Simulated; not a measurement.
SnSe, pressure series

Take SnSe in the GeS type structure (space group Pnma, No. 62; a = 11.5344 Å, b = 4.1208 Å, c = 4.5784 Å; layered, stacked along the Cartesian x axis) as the base.

Cell and atoms are relaxed at each pressure.

Computed with r2SCAN+rVV10, no SOC, earlier PAW set.

```csv
case,band gap,shortest interatomic distance,smallest direct gap
base,0.89 eV,275.7 pm,1.18 eV
pressure 0.9 GPa,0.79 eV,275.0 pm,1.08 eV
pressure 2.1 GPa,0.67 eV,273.9 pm,0.99 eV
pressure 4.5 GPa,0.31 eV,271.8 pm,0.91 eV
```

Load acts through the strain it causes; cell and atoms are relaxed under it. Stability against distortions was not tested.
